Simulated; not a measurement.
A geometry from early in the relaxation of a constructed model of the (111)A surface of 3C silicon carbide, Si-terminated, (√3x√3)R30° Bi adatom at H3 (bottom of the slab: 3 H on 3 bottom sites).

```yaml
crystal:
  lattice:
    - [4.64569, 2.68219, 0.00000]
    - [-4.64569, 2.68219, 0.00000]
    - [0.00000, 0.00000, 27.50000]
  atoms:
    - { symbol: C, position: [0.00000, 0.00000, 0.33458] }
    - { symbol: C, position: [0.33333, 0.66667, 0.33458] }
    - { symbol: C, position: [0.66667, 0.33333, 0.33458] }
    - { symbol: Si, position: [0.00000, 0.33333, 0.35757] }
    - { symbol: Si, position: [0.33333, 0.00000, 0.35757] }
    - { symbol: Si, position: [0.66667, 0.66667, 0.35757] }
    - { symbol: C, position: [0.00000, 0.33333, 0.42653] }
    - { symbol: C, position: [0.33333, 0.00000, 0.42653] }
    - { symbol: C, position: [0.66667, 0.66667, 0.42653] }
    - { symbol: Si, position: [0.00000, 0.66667, 0.44952] }
    - { symbol: Si, position: [0.33333, 0.33333, 0.44952] }
    - { symbol: Si, position: [0.66667, 0.00000, 0.44952] }
    - { symbol: C, position: [0.00000, 0.66667, 0.51849] }
    - { symbol: C, position: [0.33333, 0.33333, 0.51849] }
    - { symbol: C, position: [0.66667, 0.00000, 0.51849] }
    - { symbol: Si, position: [0.00000, 0.00000, 0.54148] }
    - { symbol: Si, position: [0.33333, 0.66667, 0.54148] }
    - { symbol: Si, position: [0.66667, 0.33333, 0.54148] }
    - { symbol: C, position: [0.00000, 0.00000, 0.61045] }
    - { symbol: C, position: [0.33333, 0.66667, 0.61045] }
    - { symbol: C, position: [0.66667, 0.33333, 0.61045] }
    - { symbol: Si, position: [0.00000, 0.33333, 0.63343] }
    - { symbol: Si, position: [0.33333, 0.00000, 0.63343] }
    - { symbol: Si, position: [0.66667, 0.66667, 0.63343] }
    - { symbol: H, position: [0.00000, 0.00000, 0.29349] }
    - { symbol: H, position: [0.33333, 0.66667, 0.29349] }
    - { symbol: H, position: [0.66667, 0.33333, 0.29349] }
    - { symbol: Bi, position: [0.00000, 0.66667, 0.70651] }
```

Set-up: 28 atoms, 11.4 Å thick at the start with caps and adatoms (thin: gaps and levels are the slab's own); mesh 6x6x1; 0.025 eV smearing; dipole correction on; one frame; start symmetry kept, larger cells not searched; no spin, no spin-orbit, no U.

Q: Which of the free atoms feel forces over three tenths of the largest in PBE, and what are they? Held atoms (counted from 1): 1, 2, 3, 4, 5, 6.

A: 

```
atom  Fx (eV/Å)    Fy    Fz
----  ---------  ----  ----
Bi28       0.00  0.00  2.70
```
